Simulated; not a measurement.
Density of states of a (101) slab of TiS2 (cut from a parent of space group no. 164; 9 atoms in the cell).

```
TiS2
1.0
    3.41000     0.00000     0.00000
    1.70500     6.41958     0.00000
    0.00000     0.00000    17.42930
Ti S
3 6
Direct
  0.97110   0.92717   0.35024
  0.54987   0.72161   0.50203
  0.18394   0.50488   0.64642
  0.77076   0.25916   0.28632
  0.12074   0.59122   0.41291
  0.39912   0.04616   0.44072
  0.73072   0.37212   0.56670
  0.99227   0.83946   0.58464
  0.31677   0.16762   0.71001
```

Method: revPBE, PAW files made with PBE (plane waves).

SCF settings: basis.ecutwfc = 420 eV; kpoints.mp_grid.grid = 10 5 1; hamiltonian.xc = revpbe; hamiltonian.pseudopotentials = {kind: paw} (the program's default PAW files); scf.occupations.method = cold; scf.occupations.width = 0.136 eV. Keys of the DOS step: output.dos.nscf_kmesh.grid = 15 8 1; output.dos.method = {smearing: {sigma: 0.3}} eV.

The starting cell has typed, rounded lattice constants, without a prior relaxation at this level. The slab is cut from that crystal, and its faces are unrelaxed. Its atoms were displaced at random. Spin polarisation is off, so a magnetic state, if there is one, cannot be reached.

Total DOS (both spins), as means of the tabulated values in each energy bin; the zero is the program's Fermi level or highest filled level, and the curve is cut to this window:

```
E (eV) | states/eV/cell
    -7.75 |  0.00
    -7.25 |  0.00
    -6.75 |  0.00
    -6.25 |  0.00
    -5.75 |  0.10
    -5.25 | ######## 2.43
    -4.75 | ################## 5.88
    -4.25 | ################## 5.72
    -3.75 | #################### 6.39
    -3.25 | ############################## 9.57
    -2.75 | ############################## 9.69
    -2.25 | ################### 6.20
    -1.75 | ###################### 7.04
    -1.25 | ########################## 8.26
    -0.75 | #################### 6.48
    -0.25 | ################ 5.07
     0.25 | ########################## 8.42
     0.75 | ########################## 8.40
```

Around zero the curve holds about 7.4 states/eV/cell.

Keys are those of the program.
